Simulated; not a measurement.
The parent structure is AgI in the rock salt structure (space group Fm-3m, No. 225; a = 6.0312 Å; a model cell, its experimental status unchecked).

It is then changed as follows: cell and atoms relaxed at a pressure of 7.5 GPa.

Levels (PAW): PBE-D3(BJ) (420 eV, spin-orbit coupling left out); HSE06 (420 eV, spin-orbit coupling left out); PBE+SOC (420 eV, with spin-orbit coupling).

One geometry, relaxed with PBE-D3(BJ), under each level:

| level | band gap | lowest conduction level above the VBM at special points |
|---|---|---|
| PBE-D3(BJ) | 0.19 eV | X 0.19 eV; Γ 1.27 eV; U 1.85 eV |
| HSE06 | 1.25 eV | X 1.25 eV; Γ 2.47 eV; U 2.91 eV |
| PBE+SOC | zero | – |

Single points use the geometry relaxed with PBE-D3(BJ). HSE06 gaps are upper bounds (no full band path). A case with no gap was solved on a k-mesh chosen for an insulator, which is coarse for it. The spin-orbit shifts are approximate. Spin-orbit coupling, missing from the scalar runs, can matter with I. Load acts through the strain it causes; cell and atoms are relaxed under it. No phonon test of stability was made. Competing high-pressure phases were not computed. The base started in Pnma and relaxed to Fm-3m at this level. This is not the structure that AgI has at room temperature and ambient pressure. The zero or small gap of AgI under pressure 7.5 GPa can change with the level of theory.
